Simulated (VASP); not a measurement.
MgO: transverse stress against strain

MgO (rock salt, Fm-3m, 8.906 Å³/atom and stress up to 0.23 GPa in the relaxed cell, cube axes along x, y and z) under a strain ε along a cube axis (axis z), the other axes held. LDA in VASP (plane waves, PAW), 600 eV, 12×12×12 Γ-centred mesh, Gaussian smearing 0.05 eV; ions are relaxed, or left where forces stay under 0.02 eV/Å, within the symmetry of each cell. Stress is positive for a compressed cell.

Here s stands for strain and y for stress xx.

```
strain (%)  stress xx (GPa)
----------  ---------------
-1.50                  1.27
-1.00                  0.76
-0.50                  0.26
0.00                  -0.23
0.50                  -0.71
1.00                  -1.18
1.50                  -1.65
3.00                      ?
```

Taking a straight line for y over the 7 complete rows: Means: s 0, y -0.211. About the means, the sum of products is -6.8050 and the sum of squares of s is 7.0000; the slope is their ratio. Least squares gives y = -0.211 - 0.9721·s. Residuals (row less fit): 0.023, -0.001, -0.015, -0.019, -0.013, 0.003, 0.019; standard error 0.018 (degrees of freedom: 5). The slope gives the elastic constant C12 = 97.2 ± 0.7 GPa (± standard error of the fit, which holds the terms cut off).

Question: Estimate the missing y (s = 3.00); what did the run itself give?

Answer: y = -0.211 - 0.9721 × 3.0 = -3.127 GPa. The calculation gives -2.98 GPa, 0.147 GPa above the prediction (3.5 % of the range of y in the table). The row lies outside the fitted rows, so this is an extrapolation. From the scatter of the fitted rows alone, a prediction at this place has a standard error of 0.028 GPa, so the miss is 5.2 times that.

A polynomial of degree 2 through the 12 other runs of the series gives -2.97 there, so most of the miss is curvature that the fit leaves out. Rows are the converged runs of the series near zero and its far end, less any whose ions stayed unrelaxed beside relaxed ones; series whose fitted rows scatter by over a few per cent of the range, as at a crossing or softening among them, aren't shown in this form. Most that stay on the fit to the last digits aren't either.
